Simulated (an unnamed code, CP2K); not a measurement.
An unnamed-code input for a self-consistent single point of ZrS2 (P-3m1, 3 atoms in the cell) (DFT, LDA (PW92), plane waves, PAW files made with PBE):

Unnamed-code input:
```yaml
# ZrS2
crystal:
  lattice:
    - [3.76483800, 0.00000000, 0.00000000]
    - [-1.88241900, 3.26044600, 0.00000000]
    - [0.00000000, 0.00000000, 6.16129700]
  atoms:
    - { symbol: Zr, position: [0.00000000, 0.00000000, 0.00000000] }
    - { symbol: S, position: [0.66666700, 0.33333300, 0.76209000] }
    - { symbol: S, position: [0.33333300, 0.66666700, 0.23791000] }
kpoints:
  mp_grid: { grid: [8, 8, 5] }
hamiltonian:
  xc: lda
  pseudopotentials: { paw: { folder: ./paw }, kind: paw }
scf:
  occupations: { method: fixed }
output:
  forces: true
  eigenvalues: true
  stress: true
```

Problem. Give the CP2K input for the same structure, mesh, smearing and functional.

Solution. One input that does it (others would too):

```
&GLOBAL
  PROJECT scf
  RUN_TYPE ENERGY_FORCE
  PRINT_LEVEL LOW
&END GLOBAL
&FORCE_EVAL
  METHOD Quickstep
  STRESS_TENSOR ANALYTICAL
  &DFT
    BASIS_SET_FILE_NAME BASIS_MOLOPT
    POTENTIAL_FILE_NAME GTH_POTENTIALS
    &QS
      METHOD GPW
      EPS_DEFAULT 1E-11
    &END QS
    &MGRID
      CUTOFF 500
      REL_CUTOFF 60
      NGRIDS 5
    &END MGRID
    &SCF
      SCF_GUESS ATOMIC
      EPS_SCF 1E-7
      MAX_SCF 100
      ADDED_MOS 5
      &DIAGONALIZATION
        ALGORITHM STANDARD
      &END DIAGONALIZATION
      &MIXING
        METHOD BROYDEN_MIXING
        ALPHA 0.2
        NBUFFER 12
        BETA 1.5
      &END MIXING
    &END SCF
    &KPOINTS
      SCHEME MONKHORST-PACK 8 8 5
      GAMMA_CENTERED T
    &END KPOINTS
    &XC
      &XC_FUNCTIONAL PADE
      &END XC_FUNCTIONAL
    &END XC
    &PRINT
      &MO
        EIGENVALUES T
        OCCUPATION_NUMBERS T
        NDIGITS 8
        FILENAME mo
        &EACH
          QS_SCF 0
        &END EACH
        ADD_LAST NUMERIC
      &END MO
      &MULLIKEN OFF
      &END MULLIKEN
    &END PRINT
  &END DFT
  &SUBSYS
    &CELL
      A 3.76483800 0.00000000 0.00000000
      B -1.88241900 3.26044600 0.00000000
      C 0.00000000 0.00000000 6.16129700
      PERIODIC XYZ
    &END CELL
    &COORD
      Zr       0.00000000     0.00000000     0.00000000
      S        1.88242088     1.08681425     4.69546283
      S       -0.00000188     2.17363175     1.46583417
    &END COORD
    &KIND Zr
      BASIS_SET DZVP-MOLOPT-SR-GTH-q12
      POTENTIAL GTH-PADE-q12
    &END KIND
    &KIND S
      BASIS_SET DZVP-MOLOPT-SR-GTH-q6
      POTENTIAL GTH-PADE-q6
    &END KIND
  &END SUBSYS
  &PRINT
    &FORCES ON
    &END FORCES
    &STRESS_TENSOR ON
    &END STRESS_TENSOR
  &END PRINT
&END FORCE_EVAL
```

Basis settings and potentials, where a program has them, do not carry over. This input uses DFT LDA (Pade form), GPW, DZVP-MOLOPT-SR-GTH basis, GTH-PADE potentials (GTH_POTENTIALS). LDA parametrisations can differ slightly between programs.

The starting cell comes from a database of computed structures (which also holds hypothetical and non-ambient phases and stackings), without a prior relaxation at this level. Its lattice was rescaled by a random factor within 2.5 % of one.
